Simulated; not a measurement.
# CsSnI3, pressure series

Start from CsSnI$_{3}$ in the cubic perovskite structure (space group Pm-3m, No. 221; a = 6.031 Å).

Cell and atoms are relaxed at each pressure.

All numbers come from LDA (PAW; 420 eV plane waves; without spin-orbit coupling).

| pressure (GPa) | volume per atom (Å³/atom) |
|---|---|
| -2 | 49.819 |
| 0 | 43.862 |
| 0.3 | 43.264 |
| 0.7 | 42.534 |
| 1.5 | 41.247 |
| 3 | 39.331 |
| 5 | 37.347 |
| 7.5 | ? |
| 10 | 33.915 |

Problem. Fit the third-order Birch–Murnaghan form P(V) = (3B₀/2)[(V₀/V)^(7/3) − (V₀/V)^(5/3)]·[1 + (3/4)(B₀′ − 4)((V₀/V)^(2/3) − 1)] (squares taken in P) to the rows shown and predict the withheld row.

Solution. Least squares on the printed values gives V₀ = 43.870 Å³/atom, B₀ = 21.2 GPa, B₀′ = 4.7; this predicts 35.424 Å³/atom, and the run gives 35.430 Å³/atom, 0.006 higher.

Load acts through the strain it causes; cell and atoms are relaxed under it. Stability against distortions was not tested. No other phases were tried under pressure. The final runs are not spin-polarised. Many cubic perovskites are stable only at high temperature; tilts and polar distortions were not tested.
